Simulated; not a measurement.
## hcp Zr (0 0 1) on cubic ZrO2 (1 1 1) (film strained to the substrate, started from cuts of the bulks and a machine-learned relaxation; slabs O24Zr15 and Zr16, which can lie off the formulas)

A periodic stack without vacuum, hcp Zr (0 0 1) on cubic ZrO2 (1 1 1) (film strained to the substrate, started from cuts of the bulks and a machine-learned relaxation; slabs O24Zr15 and Zr16, which can lie off the formulas): substrate slab O24Zr15, film Zr16, surface cells [[-1, 2], [-1, -1]] and [[2, 0], [0, 2]], film strained by -3.1 and -3.1 %, outermost planes Zr/Zr and Zr/Zr as cut, which need not be the usual terminations and can put a slab off its formula.

The start was prepared with a machine-learned potential, and the result is one local minimum, with the in-plane cell held and forces under 0.04 eV/Å; the film can end far from its bulk form.

Method: PBE (plane waves to 420 eV, PAW). Scalar-relativistic, without spin–orbit coupling; the runs are not spin-polarised; PBE gaps are too small against experiment. Its k-point mesh 5×5×1, Fermi–Dirac width 0.05 eV.

- interface area: 34.0 Å²
- period: 25.50 Å
- heights between the nearest atoms of the two slabs at the two interfaces: 2.20 and 2.24 Å
- Zr–Zr contacts across the interfaces within 1.22 times the sum of covalent radii: 22, mean 3.45 Å
- O–Zr contacts across the interfaces within 1.22 times the sum of covalent radii: 2, mean 2.23 Å

```
Zr31O24
1.0
    6.26581     0.00000    -0.00364
   -3.13291     5.42633    -0.00970
    0.50821    -0.95795    25.50248
O Zr
24 31
Cartesian
  1.86761   0.21807   3.59539
  1.67659   3.98421   3.61257
 -1.21944   2.48011   3.55311
 -0.08841   4.16110   1.20841
  2.85411   2.08085   2.16368
 -0.39620   0.49093   2.17766
 -0.13697   4.05774   6.53321
  2.81285   2.21025   6.66756
 -0.34562   0.41125   6.69577
  0.82088   2.06205   5.11597
  3.98527   0.57735   5.05689
 -2.46405   4.03520   5.20661
  0.69025   2.05061   9.56892
  3.83122   0.59523   9.54384
 -2.23818   4.03995   9.71592
  1.80132   0.32975   8.04222
  1.84602   4.01013   8.21041
 -1.31201   2.33555   8.03626
  1.73759   0.24927  12.55003
  2.13806   4.05258  13.59723
 -1.39637   2.41040  12.54482
  0.01001   4.05019  11.13362
  2.68717   2.32315  11.15620
 -0.45890   0.32263  11.16691
  1.61884   0.32792   1.35708
  2.07087   3.96493   1.46056
 -1.39440   2.39824   1.28706
 -0.25491   4.04587   4.50065
  2.89090   2.22582   4.31859
 -0.24635   0.42201   4.33574
  0.75059   2.11519   7.36428
  3.88022   0.52966   7.36954
 -2.39794   4.03672   7.37154
  1.86403   0.39778  10.41786
  1.85482   4.03165  10.24990
 -1.26392   2.25192  10.40934
 -0.07299   4.04816  13.48423
  2.75863   1.99410  13.32015
 -0.36461   0.69578  13.32418
 -0.82857   4.08809  16.39394
  0.81547   1.42562  16.14588
  2.30485   4.07045  15.79962
  3.96805   1.27803  16.09481
  0.71629   3.19320  18.84795
  2.24373   0.49869  18.89754
  3.80051   3.19748  18.76414
  5.41096   0.45248  18.66633
 -0.79818   4.11880  21.60611
  0.75919   1.42655  21.51251
  2.30668   4.09236  21.42348
  3.91536   1.39317  21.34960
  0.66138   3.23389  24.47211
  2.34465   0.64446  24.09033
  3.93188   3.19399  24.12483
  5.46390   0.42415  23.93559
```
